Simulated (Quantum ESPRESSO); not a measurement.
A working Quantum ESPRESSO input for GeO₂ (P3_121, 9 atoms in the cell) (DFT, PBE, plane waves, PseudoDojo standard norm-conserving (PBE) pseudopotentials):

```fortran
&control
  calculation = 'scf'
  prefix = 'pwscf'
  outdir = './tmp'
  pseudo_dir = './'
  verbosity = 'high'
  tprnfor = .true.
  tstress = .true.
/
&system
  ibrav = 0
  nat = 9
  ntyp = 2
  ecutwfc = 85
  occupations = 'smearing'
  smearing = 'fermi-dirac'
  degauss = 0.0036749
/
&electrons
  conv_thr = 1.0e-11
/
ATOMIC_SPECIES
Ge    72.6300  Ge.upf
O     15.9990  O.upf
CELL_PARAMETERS angstrom
   4.9281038519     0.0000000000     0.0000000000
  -2.4640519260     4.2678631283     0.0000000000
   0.0000000000     0.0000000000     5.6078370000
ATOMIC_POSITIONS crystal
Ge    0.5506500000    0.5506500000    0.0000000000
Ge    0.4493500000    0.0000000000    0.3333333333
Ge    0.0000000000    0.4493500000    0.6666666667
O     0.3046500000    0.3956000000    0.7560000000
O     0.6044000000    0.9090500000    0.0893333333
O     0.0909500000    0.6953500000    0.4226666667
O     0.3956000000    0.3046500000    0.2440000000
O     0.9090500000    0.6044000000    0.9106666667
O     0.6953500000    0.0909500000    0.5773333333
K_POINTS automatic
4 4 3  0 0 0
```

The run converged in 13 iterations: free energy E − TS -9992.5576 eV; top of the valence band (on the code's own zero) 4.69 eV; gap on the k-point mesh 3.86 eV; pressure 12.14 GPa; largest force (vector length) 0.828 eV/Å. Each of these slips is then made, one at a time:

(1)
files of Ge and O swapped in ATOMIC_SPECIES, so the sites hold each other's element; pseudopotentials: {Ge: Ge.upf, O: O.upf} → {Ge: O.upf, O: Ge.upf}

(2)
```diff
+  nbnd = 37
```

Problem. What happens in each case?

Solution. 
(1) Potential files assigned to the wrong elements. The run converged in 11 iterations without an error; against the sound input the pressure goes from 12.14 to 80.03 GPa, the largest force goes from 0.828 to 8.048 eV/Å and no clean gap remains on the mesh (levels overlap or are partly filled), against 3.86 eV before.

(2) Too few bands. The program stopped before any SCF iteration.
```
Error in routine setup (1):
too few bands
```

The starting cell comes from a database of computed structures (which also holds hypothetical and non-ambient phases and stackings), without a prior relaxation at this level. Its lattice was rescaled by a random factor within 2.5 % of one. In the base run, with a pressure of about 12 GPa the cell is away from its equilibrium volume at this level.

Left out of this page: 5 runs of the series outside the window shown, repeating another row's setting, or not comparable.
